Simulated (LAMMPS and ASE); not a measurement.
Interatomic potentials scored against PBE on 6 thermal frames of Hf (hcp), 48 atoms, from CHGNet MD at 300 K and 0 GPa (started from the crystal; by its diffusion the run was solid).

Reference: DFT, PBE, plane waves, the unnamed code's default PAW set, run with the unnamed code at one k-point, whose own sampling error enters the misses (most for metals); rms force 0.60 eV/Å, static pressure 0.8 GPa, which carries the basis error of a finite cutoff. Potentials ran in LAMMPS and ASE. The frames were drawn by MD with CHGNet 0.3.0, so they lie where that potential goes, which can favour it. The MPtrj networks were trained on PBE and PBE+U, and their training set holds relaxations of crystals, many of these compositions among them. Potentials trained on another functional, or fitted to measurement, also carry the gap between that and the reference.

- fitted Lennard-Jones: Lennard-Jones 12-6 pair potential, with sigma and epsilon fitted to these very forces
- SevenNet-l3i5: SevenNet-l3i5, trained on MPtrj
- CHGNet 0.3.0: CHGNet 0.3.0, trained on MPtrj (PBE and PBE+U)
- CHGNet r2SCAN: CHGNet transfer-learned on r2SCAN data
- SevenNet-0: SevenNet-0, trained on MPtrj

| potential | force RMSE (eV/Å) | RMSE over rms force | force correlation | relative energy RMSE (meV/atom) | static pressure miss (GPa) |
|---|---|---|---|---|---|
| fitted Lennard-Jones | 0.19 | 0.31 | 0.95 | 2.2 | +6.6 |
| SevenNet-l3i5 | 0.28 | 0.47 | 0.97 | 3.7 | -0.2 |
| SevenNet-0 | 0.35 | 0.59 | 0.96 | 5.1 | -1.0 |
| CHGNet 0.3.0 | 0.36 | 0.60 | 0.95 | 5.4 | -1.1 |
| CHGNet r2SCAN | 0.54 | 0.91 | 0.84 | 8.0 | -2.0 |
